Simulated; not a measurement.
Start of a relaxation of (Hf,Zr)O2 alloy cell Hf5Zr3O16 (polar orthorhombic (Pca2_1) start), prepared with a machine-learned potential:

```
CELL_PARAMETERS angstrom
      5.29721    -0.00047    -0.00097
     -0.00090    10.15069     0.00398
     -0.00187     0.00401    10.21257
ATOMIC_POSITIONS crystal
  Hf 0.53251 0.36499 0.13067
  Hf 0.53253 0.36635 0.62931
  Hf 0.53291 0.86686 0.13062
  Hf 0.53246 0.86666 0.63007
  Hf 0.96794 0.36618 0.38110
  Zr 0.96996 0.36609 0.87924
  Hf 0.96858 0.86688 0.38117
  Hf 0.96851 0.86679 0.88066
  Zr 0.47009 0.13233 0.37960
  Zr 0.47023 0.13131 0.88002
  Zr 0.47015 0.63221 0.38010
  Zr 0.46984 0.63364 0.87811
  Hf 0.03248 0.13275 0.13064
  Hf 0.03270 0.13311 0.62965
  Zr 0.03192 0.63286 0.12923
  Hf 0.03179 0.63423 0.62910
  O  0.86210 0.46590 0.05779
  O  0.86314 0.46880 0.55596
  O  0.86354 0.96830 0.05566
  O  0.86268 0.96923 0.55572
  O  0.63531 0.46425 0.30661
  O  0.63114 0.46427 0.80533
  O  0.63584 0.96501 0.30656
  O  0.63427 0.96332 0.80672
  O  0.13167 0.03300 0.30729
  O  0.13076 0.03310 0.80694
  O  0.13342 0.53239 0.30946
  O  0.13011 0.53599 0.80703
  O  0.36365 0.03225 0.06036
  O  0.36379 0.03265 0.55942
  O  0.36675 0.53137 0.05778
  O  0.36411 0.53345 0.56076
  O  0.26893 0.26821 0.25423
  O  0.27138 0.26742 0.75305
  O  0.27127 0.76942 0.25463
  O  0.26856 0.76945 0.75284
  O  0.23101 0.26667 0.00627
  O  0.22836 0.26872 0.50535
  O  0.23207 0.77003 0.00403
  O  0.22822 0.76889 0.50501
  O  0.73075 0.23165 0.00617
  O  0.73177 0.23406 0.50484
  O  0.73069 0.73419 0.00482
  O  0.73153 0.73420 0.50584
  O  0.77325 0.23267 0.25422
  O  0.77057 0.23102 0.75273
  O  0.77173 0.73392 0.25536
  O  0.77301 0.73297 0.75394
```

These are PBE (plane waves to 420 eV, PAW) values and carry that method's errors. No spin–orbit coupling. Its k-point mesh 4×2×2, Fermi–Dirac width 0.01 eV.

Held fixed: nothing of the cell; free forces relaxed under 0.03 eV/Å.

### Question
What does it relax into, and how much energy is released?

### Answer
The energy falls by 0.069 eV, and the end has space group P1.

```
CELL_PARAMETERS angstrom
      5.30518     0.00056    -0.00312
      0.00106    10.16012     0.01161
     -0.00600     0.01168    10.22166
ATOMIC_POSITIONS crystal
  Hf 0.53269 0.36584 0.12956
  Hf 0.53290 0.36670 0.62929
  Hf 0.53237 0.86645 0.12976
  Hf 0.53290 0.86663 0.62949
  Hf 0.96804 0.36642 0.38007
  Zr 0.96972 0.36652 0.87909
  Hf 0.96821 0.86675 0.37996
  Hf 0.96790 0.86663 0.88008
  Zr 0.46935 0.13242 0.37952
  Zr 0.46949 0.13200 0.87960
  Zr 0.46913 0.63232 0.37951
  Zr 0.46911 0.63263 0.87906
  Hf 0.03258 0.13261 0.12984
  Hf 0.03329 0.13279 0.62970
  Zr 0.03172 0.63240 0.12942
  Hf 0.03245 0.63344 0.62912
  O  0.86297 0.46664 0.05724
  O  0.86320 0.46774 0.55665
  O  0.86318 0.96732 0.05676
  O  0.86331 0.96767 0.55677
  O  0.63517 0.46613 0.30670
  O  0.63267 0.46599 0.80653
  O  0.63465 0.96630 0.30707
  O  0.63428 0.96563 0.80713
  O  0.13328 0.03336 0.30770
  O  0.13292 0.03316 0.80763
  O  0.13454 0.53310 0.30863
  O  0.13199 0.53404 0.80716
  O  0.36341 0.03289 0.05888
  O  0.36407 0.03348 0.55879
  O  0.36454 0.53244 0.05763
  O  0.36384 0.53373 0.55910
  O  0.27180 0.26846 0.25510
  O  0.27333 0.26768 0.75453
  O  0.27244 0.76887 0.25548
  O  0.27169 0.76871 0.75480
  O  0.22847 0.26788 0.00583
  O  0.22817 0.26906 0.50550
  O  0.22830 0.76897 0.00532
  O  0.22829 0.76922 0.50546
  O  0.72841 0.23151 0.00529
  O  0.72943 0.23262 0.50479
  O  0.72769 0.73286 0.00445
  O  0.72943 0.73263 0.50493
  O  0.77342 0.23226 0.25437
  O  0.77306 0.23186 0.75391
  O  0.77283 0.73291 0.25470
  O  0.77340 0.73234 0.75410
```
